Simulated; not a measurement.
ZnSiP2, response to strain

The reference is ZnSiP$_{2}$ in the chalcopyrite structure (space group I-42d, No. 122; a = 5.306 Å, c = 10.380 Å).

Strains are applied to the cell and any free atomic positions relax.

Level of theory: LDA, scalar-relativistic without spin-orbit coupling.

Notes on the quantities. energy relative to the base: free energy F.

```csv
isotropic strain (%),energy relative to the base (meV/atom)
0,0.0
0.75,2.8
1.5,10.8
2.25,?
3,40.9
```

Fit ΔE = Aε² + Bε³ (ε in %) to the rows shown and predict the withheld row.

Least squares on the printed values gives A = 5.06 and B = -0.17 meV/atom (largest residual 0.0 meV/atom); this predicts 23.7 meV/atom, and the run gives 23.6 meV/atom, in agreement.

Whether these cells are dynamically stable was not tested.
